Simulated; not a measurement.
Abridged output:

```
Pseudopotential: Te, paw, valence charge 16
Pseudopotential: Si, paw, valence charge 4
Crystal: 3 atoms, lattice volume = 67.011 Å³
Basis set: ecut = 420 eV, 1335 PW (Γ), exchange–correlation on 90×90×90 points (8 copies of the dense FFT grid, shifted against one another)
Bands: 16, of which v1, the nominal top of the filled ones, is band 12 counted from 1 (11 counted from 0)
Symmetry: 16 space group operations
k-points: 550 of 6859
Functional: x = pbesol(κ = 0.804, μ = 0.12345679012345678), c = pbesol(β = 0.046)
SCF iter   1: F=—  HF=-8143.585937 eV  |F-HF|=—  |Δ(HF+E_count)|=         —  Δρ=2.26e-3  dr2=4.35e-3  ethr=1.77e-3  ⟨swp⟩=6.2  Hψ=53602  notcnv=0
SCF iter   2: F=—  HF=-8143.584657 eV  |F-HF|=—  |Δ(HF+E_count)|=   1.28e-3  Δρ=1.42e-3  dr2=1.70e-3  ethr=1.81e-5  ⟨swp⟩=1.9  Hψ=15181  notcnv=0
SCF 1 converged in 8 iterations: F = -8143.584319 eV  dr2 = 2.17e-10
SCF converged after 8 iterations
Free energy (F): -8143.584319 eV
Internal energy: -8143.573225 eV  (E = F + TS)
E sigma→0 (E₀):  -8143.578772 eV
Entropy (-TS):   -0.011094 eV (-3.698 meV/atom)
Fermi energy:    8.575198 eV
--- Forces (eV/Å), atoms counted from 1 ---
  atom   1  Te     0.00000000     0.00000000    -0.00000000
  atom   2  Si    -0.00000000    -0.00000000    -0.00000023
  atom   3  Si    -0.00000000     0.00000000     0.00000023
--- Stress (GPa, compression-positive) ---
        0.001740      -0.000000       0.000000
       -0.000000       0.001740       0.000000
        0.000000       0.000000      -0.003417
  P = ⅓ Tr σ = 0.0000 GPa (0.000 kbar)
```

Q: What was computed, and what are the main results?

A: Si2Te (space group I4/mmm, No. 139; a hypothetical phase, not in the database extracts checked), 3 atoms in the cell, with PBEsol, scalar-relativistic without spin-orbit coupling. The last SCF converged to F = -8143.584319 eV, or -2714.5281 eV per atom, at a pressure of 0.00 GPa. The total energy compares only with runs of the same code, potentials and settings.

Relaxations started from symmetric cells, and stability against distortions was not tested. The final runs are not spin-polarised. The cell is WSi2, after this change: W → Te; the result is a hypothetical phase, not in the database extracts checked. Si2Te changed shape or symmetry markedly on relaxing and may have left the parent's structure type.
